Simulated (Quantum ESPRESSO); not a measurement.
A user runs Quantum ESPRESSO on AlAu4 (C2/m, 5 atoms in the cell) and asks whether the run is sound. The aim is a self-consistent single point with DFT, PBEsol, plane waves, GBRV 1.5 ultrasoft (PBESOL) pseudopotentials.

Cell that was meant: a = 2.9694 Å, b = 2.9694 Å, c = 10.9180 Å, α = 94.15°, β = 94.15°, γ = 70.51°.

Part of the input:

```fortran
  -0.3257164601     0.0000000000     3.6623589433
ATOMIC_POSITIONS {crystal}
Al    0.0000000000    0.0000000000    0.0000000000
Au    0.6100000000    0.6100000000    0.8200000000
Au    0.3900000000    0.3900000000    0.1800000000
Au    0.2000000000    0.2000000000    0.6100000000
Au    0.8000000000    0.8000000000    0.3900000000
K_POINTS {automatic}
9 9 3  0 0 0
```

Output (repeated stretches shortened):

```
     Message from routine setup:
     using ibrav=0 with symmetry is DISCOURAGED, use correct ibrav instead
     G-vector sticks info
   [... lines left out ...]
        k(    1) = (   0.0000000   0.0000000   0.0000000), wk =   0.0082305
        k(    2) = (   0.0000000   0.0000000   0.0910160), wk =   0.0164609
        k(    3) = (   0.0680356   0.0962414   0.0060508), wk =   0.0329218
   [... 67 lines left out ...]

     Dense  grid:    58885 G-vectors     FFT dimensions: (  32,  32, 120)

     Smooth grid:    20879 G-vectors     FFT dimensions: (  24,  24,  90)

     Initial potential from superposition of free atoms

     starting charge      46.9972, renormalised to      47.0000
     Self-consistent Calculation

     iteration #  1     ecut=    40.00 Ry     beta= 0.30

     total energy              =    -465.53555331 Ry
     estimated scf accuracy    <       0.71953259 Ry

     iteration #  2     ecut=    40.00 Ry     beta= 0.30

     total energy              =    -465.55638198 Ry
     estimated scf accuracy    <       1.05387472 Ry

     iteration #  3     ecut=    40.00 Ry     beta= 0.30

     total energy              =    -465.68167185 Ry
     estimated scf accuracy    <       0.23162489 Ry

   [... 9 blocks of this kind left out ...]

     iteration # 13     ecut=    40.00 Ry     beta= 0.30

     total energy              =    -465.70283841 Ry
     estimated scf accuracy    <          4.7E-10 Ry

     iteration # 14     ecut=    40.00 Ry     beta= 0.30
     End of self-consistent calculation

     the Fermi energy is    12.7740 ev

!    total energy              =    -465.70283841 Ry
     estimated scf accuracy    <          5.5E-11 Ry
     smearing contrib. (-TS)   =      -0.00421374 Ry
     internal energy E=F+TS    =    -465.69862468 Ry

     convergence has been achieved in  14 iterations

     Forces acting on atoms (cartesian axes, Ry/au):

     atom    1 type  1   force =     0.00000000    0.00000000    0.00000000
     atom    2 type  2   force =     0.00395846    0.00000000    0.00502125
     atom    3 type  2   force =    -0.00395846    0.00000000   -0.00502125
     atom    4 type  2   force =    -0.00047669    0.00000000   -0.01597549
     atom    5 type  2   force =     0.00047669    0.00000000    0.01597549

     Total force =     0.024344     Total SCF correction =     0.000021

          total   stress  (Ry/bohr**3)                   (kbar)     P=      -84.11
  -0.00057731   0.00000000  -0.00003560          -84.93        0.00       -5.24
   0.00000000  -0.00055769  -0.00000000            0.00      -82.04       -0.00
  -0.00003560  -0.00000000  -0.00058021           -5.24       -0.00      -85.35

   JOB DONE.
```

### Question
Can these results be used? Check the input.

### Answer
The run is not sound. The fault is the precision of the atomic positions, which are typed to 2 decimals. Here the rounding keeps the symmetry and the number of k-points, but it moves the gold atoms off their intended places, so the energy, forces and stress belong to a slightly different structure. To fix it, type the positions with all their digits. The run converged in 14 iterations without an error; against the sound input the free energy goes up by 4.4 meV/atom, the pressure moves little (-8.39 to -8.41 GPa) and the largest force goes from 0.141 to 0.411 eV/Å.

The sound input it was made from differs as follows (other fixes are possible):
```diff
-Au    0.6100000000    0.6100000000    0.8200000000
-Au    0.3900000000    0.3900000000    0.1800000000
-Au    0.2000000000    0.2000000000    0.6100000000
-Au    0.8000000000    0.8000000000    0.3900000000
+Au    0.6130600000    0.6130600000    0.8219500000
+Au    0.3869400000    0.3869400000    0.1780500000
+Au    0.1987100000    0.1987100000    0.6059500000
+Au    0.8012900000    0.8012900000    0.3940500000
```

With that input, the run converged in 15 iterations: free energy E − TS -6336.2321 eV; Fermi level (on the code's own zero) 12.78 eV; pressure -8.39 GPa; largest force (vector length) 0.141 eV/Å (DFT, PBEsol, plane waves, GBRV 1.5 ultrasoft (PBESOL) pseudopotentials).

On the sound input: the starting cell comes from a database of computed structures (which also holds hypothetical and non-ambient phases and stackings), without a prior relaxation at this level. With a pressure of about -8 GPa the cell is away from its equilibrium volume at this level.
